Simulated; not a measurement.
Subject: the formation energy of AlFe (CsCl type, Pm-3m) from the elements. Reaction: Al (fcc) + Fe (bcc) → AlFe (CsCl type). Negative: the products are lower in energy. The value is per atom of the solid.

AlFe (CsCl type, Pm-3m), 2 atoms in the cell; spin state with PBE: net moment 0.7 μB a cell, k-point mesh 16×16×16 on the run's own vectors.
```yaml
crystal:
  lattice:
    - [2.87581, 0.00000, 0.00000]
    - [0.00000, 2.87581, 0.00000]
    - [0.00000, 0.00000, 2.87581]
  atoms:
    - { symbol: Al, position: [0.00000, 0.00000, 0.00000] }
    - { symbol: Fe, position: [0.50000, 0.50000, 0.50000] }
```

Al (fcc, Fm-3m), 1 atom in the cell, k-point mesh 26×26×26 on the run's own vectors. Conventional cell: a = b = c = 4.042 Å, α = β = γ = 90.00°.

Fe (bcc, Im-3m), 1 atom in the cell; spin state with PBE: net moment 2.2 μB a cell, k-point mesh 30×30×30 on the run's own vectors. Conventional cell: a = b = c = 2.832 Å, α = β = γ = 90.00°.

Computed with an electronic-structure code (plane waves, PAW), the program's default PAW set, cutoff 500 eV. The structures are at rest with PBE; other levels are single points on them. Neutral cells; Fermi-Dirac smearing of at most 0.10 eV in the solids, energies taken to zero width. The lattices are those relaxed with PBE, so at other levels the solids can be strained. A dispersion term (D3(BJ), or D4 for r2SCAN) was computed beside these levels and is taken off wherever the name lacks it. No zero-point or thermal terms. Spin states are those reached from the starting moments, not proven ground states. The state moves with the level: Fe (bcc) has a net moment of 2.6 μB with r2SCAN and 2.2 μB with PBE. Where moments are parallel, another order may lie lower.

Problem. What is the computed value (r2SCAN)?

Solution. -0.11 eV/atom, for Al (fcc) + Fe (bcc) → AlFe (CsCl type).

The program is a code for electronic structure.
